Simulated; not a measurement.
Data:

End structure of monolayer 1H MoTe2 under -2 % biaxial strain:

```xyz
3
Lattice="3.4840 0.0000 0.0000 -1.7420 3.0173 0.0000 0.0000 0.0000 23.0000" Properties=species:S:1:pos:R:3 pbc="T T T"
Mo     0.0000     2.0115    11.5000
Te     1.7420     1.0058    13.3349
Te     1.7420     1.0058     9.6651
```

Model: 3-atom slab, 6x6x1 mesh, Fermi-Dirac 0.025 eV, dipole correction, single point; on the structure that PBE left under its start's symmetry; no spin, no spin-orbit, no U.

Estimate the gap of the slab on its k-mesh that the program with HSE06, at the PBE geometry returns for this input.

1.67 eV

What is the computed highest filled level below the top vacuum level (HSE06, at the PBE geometry)?

5.12 eV
